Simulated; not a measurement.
Cell and atoms of liquid or glassy (it is in mid-quench) In₄₂O₆₃: The frame is taken from the quench, at a set temperature of 1080 K (mean kinetic temperature of the ramp that ends there 1155 K), run with the CHGNet potential and a short-range wall. O atoms were pushed apart under 1.9 Å during the dynamics, to hinder bonds among them. The volume is set by the preparation, not predicted. It is a model cell: composition and starting density were chosen by hand, and all elements were melted together. Levels lie close to the Fermi energy in this frame, and no moments were tried. The stretch lasted under a few ps.

```
In2O3
1.0
   11.32125     0.00000     0.00000
    0.00000    11.32125     0.00000
    0.00000     0.00000    11.32125
In O
42 63
Direct
  0.30181   0.63789   0.67829
  0.68981   0.13052   0.62643
  0.42969   0.97861   0.97056
  0.80948   0.26792   0.12648
  0.53165   0.85583   0.59183
  0.23631   0.02410   0.20386
  0.48250   0.21282   0.13518
  0.50677   0.61510   0.44440
  0.23277   0.70795   0.00995
  0.06092   0.64446   0.78904
  0.77135   0.49425   0.83931
  0.94596   0.91597   0.60967
  0.19226   0.90545   0.77346
  0.82225   0.07373   0.36023
  0.06692   0.45959   0.98711
  0.68581   0.18196   0.89062
  0.87075   0.33570   0.57314
  0.53477   0.03293   0.33898
  0.08722   0.30602   0.22885
  0.69268   0.95959   0.09851
  0.12317   0.11013   0.51696
  0.60140   0.32539   0.36929
  0.35309   0.44268   0.92198
  0.76410   0.77686   0.35257
  0.87840   0.68742   0.04206
  0.11777   0.53515   0.44859
  0.88885   0.50428   0.28619
  0.33483   0.49150   0.23412
  0.43536   0.75277   0.21597
  0.19358   0.33775   0.68631
  0.73730   0.89240   0.80405
  0.27679   0.83035   0.49205
  0.32880   0.24894   0.41002
  0.19485   0.17442   0.93971
  0.96175   0.02096   0.06204
  0.96778   0.15141   0.76848
  0.63993   0.50386   0.10443
  0.53148   0.39646   0.67747
  0.54184   0.69676   0.87302
  0.40966   0.10316   0.69599
  0.82084   0.67859   0.58712
  0.10128   0.76863   0.23653
  0.22052   0.39190   0.36277
  0.06923   0.17039   0.09048
  0.21690   0.37590   0.07239
  0.44050   0.61133   0.99608
  0.30992   0.02853   0.83058
  0.82553   0.26365   0.73005
  0.80316   0.10523   0.01532
  0.99455   0.40344   0.42733
  0.44193   0.31934   0.27388
  0.16009   0.75630   0.63604
  0.13481   0.49874   0.64730
  0.38904   0.10809   0.27702
  0.11621   0.00714   0.66658
  0.69227   0.64975   0.45417
  0.57134   0.87431   0.92810
  0.58287   0.51632   0.79957
  0.54574   0.45327   0.50506
  0.89823   0.79933   0.46848
  0.63461   0.17050   0.25098
  0.34423   0.86683   0.10094
  0.55504   0.21970   0.77106
  0.18064   0.90586   0.34129
  0.74689   0.35210   0.95708
  0.11084   0.77128   0.88933
  0.93440   0.56026   0.88601
  0.30962   0.27281   0.84222
  0.59752   0.88051   0.23613
  0.20189   0.53801   0.88563
  0.79833   0.64883   0.20614
  0.81945   0.88357   0.98121
  0.02093   0.63603   0.34699
  0.55807   0.11369   0.00353
  0.52559   0.57724   0.26596
  0.83060   0.92880   0.24273
  0.04525   0.02189   0.89753
  0.72482   0.39599   0.23873
  0.92431   0.79546   0.73247
  0.70602   0.63172   0.98754
  0.83110   0.49864   0.65438
  0.05286   0.67221   0.09561
  0.47437   0.67646   0.61700
  0.33284   0.11668   0.06649
  0.91741   0.20491   0.26829
  0.95362   0.03425   0.47853
  0.50288   0.36471   0.03143
  0.94949   0.40569   0.12937
  0.35028   0.75767   0.81956
  0.16299   0.16387   0.33757
  0.65855   0.98530   0.48934
  0.68729   0.73406   0.71484
  0.59513   0.98493   0.72833
  0.07623   0.29078   0.87851
  0.38404   0.96519   0.56207
  0.26370   0.64633   0.19989
  0.51596   0.22186   0.55548
  0.75318   0.24313   0.48548
  0.36591   0.47055   0.71953
  0.27987   0.64555   0.46532
  0.44050   0.80012   0.40619
  0.10492   0.91473   0.11470
  0.82747   0.03525   0.71629
  0.04089   0.22793   0.62299
  0.28433   0.19950   0.59180
```

All values below come from PBE, scalar-relativistic without spin-orbit coupling (plane waves to 420 eV, PAW). Sampling: the zone centre alone; Fermi-Dirac width 0.1 eV; no spin polarisation. One k-point is coarse where levels lie close to the Fermi energy, as here: forces can move by some tenths of an eV/Å on a denser mesh.

What static pressure (without the ions' kinetic part) does the frame have on this sampling and cutoff?

2.74 GPa

Give the DFT forces beside those of the CHGNet potential, and the mean absolute difference of the components.


| atom | Fx | Fy | Fz | Fx CHGNet | Fy CHGNet | Fz CHGNet |
|---|---|---|---|---|---|---|
| In1 | 0.47 | -0.83 | -0.27 | 0.49 | -0.58 | -0.35 |
| In2 | -1.56 | -0.05 | -0.63 | -1.60 | 0.03 | -0.48 |
| In3 | -0.90 | -0.05 | -0.30 | -0.66 | 0.00 | -0.12 |
| In4 | 0.73 | -0.10 | -0.06 | 0.72 | -0.21 | -0.03 |
| In5 | 1.32 | -0.09 | 0.54 | 1.10 | -0.29 | 0.59 |
| In6 | -1.06 | -0.08 | -0.14 | -1.09 | 0.02 | -0.34 |
| In7 | -0.88 | 0.30 | -1.47 | -0.72 | 0.26 | -1.37 |
| In8 | -0.41 | 0.96 | 1.18 | -0.59 | 0.99 | 1.31 |
| In9 | 1.47 | 0.23 | -0.85 | 1.50 | 0.12 | -0.73 |
| In10 | -0.75 | -0.85 | -3.76 | -0.46 | -0.69 | -3.57 |
| In11 | -1.49 | -0.33 | -1.13 | -1.66 | -0.31 | -1.15 |
| In12 | 0.75 | 0.51 | -0.80 | 0.70 | 0.56 | -0.69 |
| In13 | 0.47 | -4.08 | 3.16 | 0.43 | -3.81 | 2.91 |
| In14 | 0.40 | 0.72 | 0.36 | 0.37 | 0.70 | 0.29 |
| In15 | -0.14 | -1.72 | 0.37 | 0.04 | -1.48 | 0.42 |
| In16 | -0.05 | 1.76 | -0.25 | -0.05 | 1.52 | -0.24 |
| In17 | 3.10 | 2.33 | -0.68 | 2.71 | 2.11 | -0.54 |
| In18 | 1.41 | -2.13 | 2.00 | 1.12 | -1.70 | 1.75 |
| In19 | 0.05 | -1.61 | 0.29 | -0.11 | -1.51 | 0.07 |
| In20 | 0.11 | -0.51 | -0.75 | 0.10 | -0.35 | -0.77 |
| In21 | -0.16 | -0.52 | -2.17 | -0.04 | -0.60 | -1.93 |
| In22 | 1.21 | 0.21 | 2.08 | 1.08 | 0.14 | 1.84 |
| In23 | 2.02 | -0.98 | 0.36 | 1.80 | -0.86 | 0.35 |
| In24 | -0.35 | 1.45 | -3.19 | -0.23 | 1.13 | -2.65 |
| In25 | -0.60 | 1.59 | -0.89 | -0.51 | 1.32 | -0.68 |
| In26 | 2.57 | -0.20 | 2.56 | 2.28 | -0.08 | 2.18 |
| In27 | 0.27 | 0.16 | 0.40 | 0.28 | 0.16 | 0.47 |
| In28 | 0.76 | -2.96 | -0.05 | 0.64 | -2.63 | -0.26 |
| In29 | 0.70 | 0.50 | 0.17 | 0.61 | 0.39 | 0.24 |
| In30 | 0.84 | -0.59 | 2.03 | 0.84 | -0.59 | 2.00 |
| In31 | 0.82 | -1.14 | 1.07 | 0.66 | -1.17 | 0.66 |
| In32 | -1.48 | 0.08 | -1.32 | -1.21 | 0.01 | -0.99 |
| In33 | 0.43 | -0.98 | 0.15 | 0.50 | -0.89 | 0.26 |
| In34 | 0.34 | -1.52 | 2.06 | 0.08 | -1.32 | 1.75 |
| In35 | 0.99 | -1.32 | -0.21 | 0.71 | -1.02 | -0.03 |
| In36 | 0.81 | -0.59 | 2.44 | 0.69 | -0.63 | 2.39 |
| In37 | -1.73 | -0.16 | -0.27 | -1.69 | -0.27 | -0.36 |
| In38 | -0.63 | -1.15 | -0.47 | -0.56 | -1.10 | -0.44 |
| In39 | -0.01 | -0.44 | -1.21 | -0.12 | -0.57 | -1.32 |
| In40 | 1.32 | 1.20 | -0.60 | 1.27 | 1.16 | -0.68 |
| In41 | -0.51 | -1.34 | 2.06 | -0.40 | -1.07 | 1.73 |
| In42 | -0.05 | 0.87 | 2.12 | -0.12 | 0.74 | 1.51 |
| O43 | 0.37 | 1.58 | -1.07 | 0.50 | 1.22 | -0.99 |
| O44 | 0.70 | 0.17 | 0.57 | 0.73 | 0.07 | 0.80 |
| O45 | 0.33 | 0.96 | 1.62 | 0.36 | 0.95 | 1.65 |
| O46 | -1.28 | -0.55 | 1.34 | -1.27 | -0.49 | 1.61 |
| O47 | 0.78 | 0.21 | 0.88 | 0.71 | 0.35 | 0.78 |
| O48 | -1.64 | -0.40 | 1.60 | -1.54 | -0.46 | 1.19 |
| O49 | -0.53 | 1.14 | 0.86 | -0.40 | 1.00 | 0.71 |
| O50 | -2.38 | -0.28 | -0.67 | -2.06 | -0.32 | -0.62 |
| O51 | -0.85 | 2.76 | 1.30 | -0.83 | 2.75 | 1.29 |
| O52 | 0.18 | 0.83 | 0.44 | 0.19 | 0.60 | 0.47 |
| O53 | -0.96 | 1.99 | -0.75 | -0.95 | 1.79 | -0.56 |
| O54 | -0.16 | -0.84 | 1.41 | -0.11 | -0.59 | 1.32 |
| O55 | -2.27 | 1.42 | -2.60 | -1.97 | 1.40 | -2.18 |
| O56 | 0.09 | 0.10 | -0.04 | 0.29 | 0.24 | -0.04 |
| O57 | 0.94 | -0.67 | 0.83 | 0.96 | -0.42 | 1.01 |
| O58 | 1.58 | 0.23 | 0.97 | 1.41 | 0.17 | 0.94 |
| O59 | 0.43 | -1.60 | -1.10 | 0.44 | -1.61 | -0.95 |
| O60 | 0.11 | -0.38 | 1.13 | 0.02 | -0.24 | 1.03 |
| O61 | 0.77 | -0.67 | 0.34 | 0.58 | -0.61 | 0.44 |
| O62 | 0.08 | -0.61 | -0.12 | 0.01 | -0.66 | 0.00 |
| O63 | 0.38 | 0.45 | -0.50 | 0.39 | 0.26 | -0.55 |
| O64 | 0.59 | -1.05 | 1.19 | 0.36 | -0.85 | 0.93 |
| O65 | 0.06 | -0.44 | 1.27 | 0.30 | -0.36 | 1.17 |
| O66 | 1.22 | 2.78 | 1.07 | 0.93 | 2.39 | 1.02 |
| O67 | 0.15 | -0.06 | 1.44 | 0.00 | -0.22 | 1.52 |
| O68 | 0.44 | 0.74 | -1.36 | 0.57 | 0.59 | -1.45 |
| O69 | -0.86 | -0.22 | -0.11 | -0.79 | -0.40 | -0.03 |
| O70 | -1.03 | 1.51 | 0.51 | -1.08 | 1.43 | 0.39 |
| O71 | 0.00 | -0.18 | 0.68 | -0.07 | -0.35 | 0.49 |
| O72 | 0.47 | -1.40 | 0.34 | 0.46 | -1.20 | 0.42 |
| O73 | -1.02 | 0.77 | -1.42 | -0.94 | 0.63 | -1.33 |
| O74 | 1.01 | -1.75 | 0.42 | 1.11 | -1.83 | 0.23 |
| O75 | -1.46 | 0.23 | -1.90 | -1.34 | 0.17 | -2.05 |
| O76 | -0.21 | 0.40 | -0.42 | -0.26 | 0.19 | -0.43 |
| O77 | 0.61 | 1.48 | -1.59 | 0.62 | 1.31 | -1.57 |
| O78 | -0.08 | 0.84 | 0.09 | -0.02 | 0.88 | 0.11 |
| O79 | -0.61 | -2.02 | 0.49 | -0.76 | -1.91 | 0.41 |
| O80 | 0.05 | -0.69 | -0.72 | 0.17 | -0.52 | -0.61 |
| O81 | 0.02 | 1.03 | -0.10 | 0.08 | 0.88 | 0.09 |
| O82 | -0.54 | -1.62 | -1.33 | -0.30 | -1.43 | -1.14 |
| O83 | 0.29 | 1.26 | 0.09 | 0.23 | 1.12 | 0.08 |
| O84 | -1.24 | -0.27 | -0.82 | -1.07 | -0.40 | -0.73 |
| O85 | -0.92 | -0.11 | -0.61 | -0.87 | 0.11 | -0.56 |
| O86 | 0.35 | 0.93 | -0.24 | 0.27 | 0.81 | -0.22 |
| O87 | 0.13 | 1.53 | 0.39 | 0.15 | 1.44 | 0.49 |
| O88 | 0.55 | 0.68 | 0.41 | 0.34 | 0.69 | 0.33 |
| O89 | 0.01 | 0.32 | 0.28 | -0.23 | 0.52 | 0.20 |
| O90 | 0.77 | -0.20 | 0.56 | 0.77 | -0.08 | 0.32 |
| O91 | -0.29 | 0.13 | -1.43 | -0.18 | 0.26 | -1.34 |
| O92 | -0.45 | 1.05 | 0.38 | -0.43 | 1.15 | 0.35 |
| O93 | -1.21 | 0.56 | -1.24 | -0.93 | 0.69 | -1.18 |
| O94 | -1.83 | 1.35 | -1.72 | -1.85 | 1.30 | -1.88 |
| O95 | -0.18 | 0.35 | 0.68 | -0.09 | 0.41 | 0.63 |
| O96 | 0.06 | 1.97 | -0.66 | 0.15 | 1.60 | -0.50 |
| O97 | -0.15 | -0.43 | -1.16 | -0.14 | -0.27 | -0.90 |
| O98 | -1.33 | -1.33 | -1.79 | -1.09 | -1.29 | -1.75 |
| O99 | -0.53 | -1.07 | 0.20 | -0.55 | -1.10 | 0.18 |
| O100 | -0.27 | -1.69 | -0.10 | -0.29 | -1.47 | -0.10 |
| O101 | 1.30 | 0.06 | -1.32 | 1.15 | 0.11 | -1.43 |
| O102 | -0.13 | 0.07 | 0.61 | 0.02 | -0.07 | 0.64 |
| O103 | 0.19 | -0.88 | 0.00 | 0.16 | -0.71 | 0.06 |
| O104 | -0.31 | 2.39 | -0.24 | -0.11 | 2.33 | -0.31 |
| O105 | -0.88 | 0.60 | -1.17 | -0.85 | 0.40 | -0.94 |
(forces in eV/Å)
Mean absolute difference 0.127 eV/Å against an r.m.s. DFT component of 1.12 eV/Å.
